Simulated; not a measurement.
Structure of amorphous germanium oxide (Ge18O36) (periodic cell):

```xyz
54
Lattice="9.3917 -0.2365 0.0246 -0.2365 9.4632 -0.0857 0.0246 -0.0857 8.6243" Properties=species:S:1:pos:R:3 pbc="T T T"
Ge     0.5511     7.2137     0.5756
Ge     5.6885     1.5342     3.0848
Ge     0.4434     4.1222     0.9329
Ge     3.2832     4.9773     7.1530
Ge     3.8135     8.9370     1.6296
Ge     2.9622     3.0463     2.5299
Ge     5.4568     3.0821     5.7213
Ge    -0.1208     6.2633     3.2592
Ge     4.8779     7.2867     6.1043
Ge     0.5344     4.7663     5.6765
Ge     7.9138     6.6284     7.0745
Ge     1.9159     0.6737     4.0659
Ge     8.5089     1.8821     4.4179
Ge     0.7910     9.0201     6.7176
Ge     8.3724     1.5834     7.6426
Ge     4.1410     5.6103     1.5682
Ge     5.5225     0.6214     7.6962
Ge     6.2037     5.6316     3.8378
O      0.5958     1.2070     7.2863
O      4.5949     2.4850     2.0252
O      5.2898     9.2902     2.5334
O      7.7295     6.5077     3.9918
O      4.1726     0.2465     0.1309
O      2.5062     2.3456     4.0931
O      5.8144     5.4795     2.1138
O      8.5909     3.0353     8.6128
O      7.4222     1.8695     3.0210
O      1.7595     4.1427     6.7710
O      7.1806     0.4958     8.3909
O      3.3535     6.7293     6.8204
O      5.0651     1.6859     4.7166
O      4.2663     4.3611     5.8318
O      6.5344     4.0591     4.6318
O      8.8836     4.6196     2.2632
O      0.5630     7.5792     2.2971
O      5.1429     9.0154     6.2047
O      2.6165     0.1302     2.5289
O      1.6162     2.8535     1.3595
O      0.1259     3.5380     4.4929
O      0.1374     0.7069     4.0583
O      3.5155     7.2353     1.3420
O      4.0078     4.6694     0.0733
O      8.2253     6.9667     0.1696
O      7.6474     1.8729     5.9980
O      3.1008     4.8002     2.7644
O      5.3577     2.3563     7.3486
O      1.4496     8.2709     8.1842
O      6.1758     6.4733     7.0138
O      8.5286     5.0264     6.6523
O      1.2727     5.5946     0.2943
O      2.0350     9.1823     5.4477
O      8.7094     7.9539     6.1878
O      4.9984     6.8075     4.4098
O      1.0392     6.0783     4.5968
```

Level of theory: PBE, scalar-relativistic without spin-orbit coupling (plane waves to 420 eV, PAW).

Preparation: random packing, a CHGNet melt and quench, and a DFT relaxation. O atoms were pushed apart under 1.9 Å during the dynamics, to hinder bonds among them. The hot cell started wider than the set density and was brought back towards it in steps. It is the lowest in DFT energy of 2 quenches. It is a model cell: composition and starting density were chosen by hand, and all elements were melted together. No dispersion term was used. Its density started from a set value of 4.08 and ended at 4.08 g/cm³. The simulated quench (nominally 84 K/ps over its main leg) is rapid and tends to freeze in more defects than a deposited or slowly cooled glass has. One small periodic cell is one sample of the glass; other quenches scatter about these values. The volume was held where the preparation left it and the shape relaxed, at a PBE pressure of 2.4 GPa. Stress components on the final sampling reach 2.4 GPa.

Cut-offs for bonds: Ge-Ge 2.81 Å, Ge-O 2.02 Å, O-O 1.58 Å. Two cations that share two anions don't count as bonded, nor two that share one unless they lie closer than Ge-Ge 2.57 Å.

Task: Give the coordination numbers, mean bond lengths and angles.

Result: 
- Mean coordination of Ge by anions = 4.00 (18 with 4)
- Mean coordination of O = 2.00 (36 with 2)
- Mean Ge-O bond = 1.774 Å (spread 0.015 Å, 72 counted)
- Bond angle at Ge = mean 109.4°, spread 6.4°
- Bond angle at O = mean 125.3°, spread 8.7°

Task: List the pairs of like atoms that count as bonded by the rules above.

Result: There are none by these rules.
